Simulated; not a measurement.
## A computed series for NbP: response to strain

The parent structure is NbP (space group I4_1md, No. 109; relaxed with 0.1 eV smearing).

```
CELL_PARAMETERS angstrom
     -1.67345     1.67345     5.71498
      1.67345    -1.67345     5.71498
      1.67345     1.67345    -5.71498
ATOMIC_POSITIONS crystal
  Nb 0.99930 0.99930 0.00000
  Nb 0.74930 0.24930 0.50000
  P  0.41670 0.41670 0.00000
  P  0.16670 0.66670 0.50000
```

Cartesian axes are those of the cell as printed.

Strains are applied to the cell and any free atomic positions relax; under biaxial strain the out-of-plane vector relaxes too; under stress the whole cell relaxes.

Calculations: PBE/PAW, no SOC.

Notes on the quantities. pressure: mean of the normal stresses, compression positive; energy relative to the base: free energy F.

```json
[
 {"case": "base", "pressure": "0.0 GPa", "energy relative to the base": "0 meV/atom", "shortest interatomic distance": "254.2 pm"},
 {"case": "biaxial strain +0.89 %, plane normal [001], relaxed out of plane", "pressure": "-2.1 GPa", "energy relative to the base": "+2.9 meV/atom", "shortest interatomic distance": "254.7 pm"},
 {"case": "biaxial strain +1.00 %, plane normal [001], relaxed out of plane", "pressure": "-2.4 GPa", "energy relative to the base": "+3.6 meV/atom", "shortest interatomic distance": "254.7 pm"},
 {"case": "biaxial strain +2.60 %, plane normal [001], relaxed out of plane", "pressure": "-6.0 GPa", "energy relative to the base": "+24 meV/atom", "shortest interatomic distance": "255.6 pm"},
 {"case": "biaxial strain +4.33 %, plane normal [001], relaxed out of plane", "pressure": "-9.5 GPa", "energy relative to the base": "+64 meV/atom", "shortest interatomic distance": "256.5 pm"},
 {"case": "isotropic strain +0.63 %", "pressure": "-3.4 GPa", "energy relative to the base": "+3.3 meV/atom", "shortest interatomic distance": "255.7 pm"},
 {"case": "isotropic strain +1.83 %", "pressure": "-9.2 GPa", "energy relative to the base": "+27 meV/atom", "shortest interatomic distance": "258.7 pm"},
 {"case": "isotropic strain +3.10 %", "pressure": "-14.2 GPa", "energy relative to the base": "+74 meV/atom", "shortest interatomic distance": "261.8 pm"},
 {"case": "uniaxial stress, 1 GPa compression along x", "pressure": "–", "energy relative to the base": "+0.2 meV/atom", "shortest interatomic distance": "254.0 pm"}
]
```

Beyond what the load breaks, stability against distortions was not tested. All final runs are without spin polarisation.
